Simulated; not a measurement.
The parent structure is CoSn (space group P6/mmm, No. 191; a = 5.218 Å, c = 4.172 Å; non-magnetic).

Structures relaxed with PBEsol/PAW, no spin-orbit coupling.

Base:

Simulated powder pattern, Cu Kα, λ = 1.54184 Å (kinematic, ideal powder, no thermal factors, no anomalous dispersion; the 10 strongest lines at most, above 2 %, up to 2θ = 90°):

```csv
2θ (°),I/Imax (%),hkl
29.13,60,(101)
34.37,54,(110)
40.79,25,(111)
43.37,32,(002)
45.66,100,(201)
56.48,26,(112)
58.38,17,(211)
72.45,19,(220)
81.22,17,(203)
88.37,23,(222)
```

Modification: every Sn is replaced by Fe; the structure is relaxed again.

Problem. Predict the new powder pattern.

Solution. 
Simulated powder pattern, Cu Kα, λ = 1.54184 Å (kinematic, ideal powder, no thermal factors, no anomalous dispersion; the 10 strongest lines at most, above 2 %, up to 2θ = 90°):

```
2θ (°)  d (Å)  I/Imax (%)    hkl
------  -----  ----------  -----
21.55   4.123          22  (100)
22.57   3.939          27  (001)
37.80   2.380          17  (110)
43.92   2.061          28  (200)
44.47   2.037          23  (111)
46.08   1.970          31  (002)
49.93   1.826         100  (201)
65.55   1.424          15  (202)
80.75   1.190          15  (220)
88.23   1.108          17  (203)
```

The indices refer to each structure's own conventional cell; one index is shown for lines that coincide.

Other magnetic orders, which the real material may have, were not ruled out. No phonon test of stability was made. As relaxed here, FeCo is a hypothetical phase, not in the database extracts checked. Seeded moments were not kept for the base. Spin-polarised in the final run: FeCo; the other runs are not.
